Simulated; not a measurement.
**Response to strain in MgS**

Take MgS in the rock salt structure (space group Fm-3m, No. 225; a = 5.2297 Å) as the base. Axes: x, y, z lie along the cube axes.

Strains are applied to the cell and any free atomic positions relax; under biaxial strain the out-of-plane vector relaxes too.

The values are results of PBE, spin-orbit coupling left out, not measurements.

Candidates:
(a) biaxial strain −2.08 %, plane normal [111], relaxed out of plane
(b) biaxial strain −0.42 %, plane normal [111], relaxed out of plane
(c) biaxial strain +1.67 %, plane normal [111], relaxed out of plane

Task: Order them by out-of-plane strain, highest first.

Result: (a) biaxial strain −2.08 %, plane normal [111], relaxed out of plane (+1.10 %), (b) biaxial strain −0.42 %, plane normal [111], relaxed out of plane (+0.22 %), (c) biaxial strain +1.67 %, plane normal [111], relaxed out of plane (-0.87 %)

No phonon test of stability was made.
